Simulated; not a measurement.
For SiO2 (coesite, C2/c, No. 15), LDA (plane waves, PAW) gives:

| Quantity | Value |
|---|---|
| volume per atom | 11.21 Å³/atom |

Problem. What does PBEsol (plane waves, PAW) give for the same quantity?

Solution. 
- equilibrium volume per atom: 11.58 Å³/atom (rises by 3.3 %)

Changes are worked out from the printed values.

Unless a cell is named, each level is at its own relaxed cell (LDA 11.21, PBEsol 11.58 Å³/atom).

Caveats: the relaxation could not lower the start's symmetry, so the cell can be a saddle point above a distorted one (LDA, PBEsol). The program's density-functional and Hartree–Fock values are scalar-relativistic unless marked +SOC, with PAW data made under PBE.
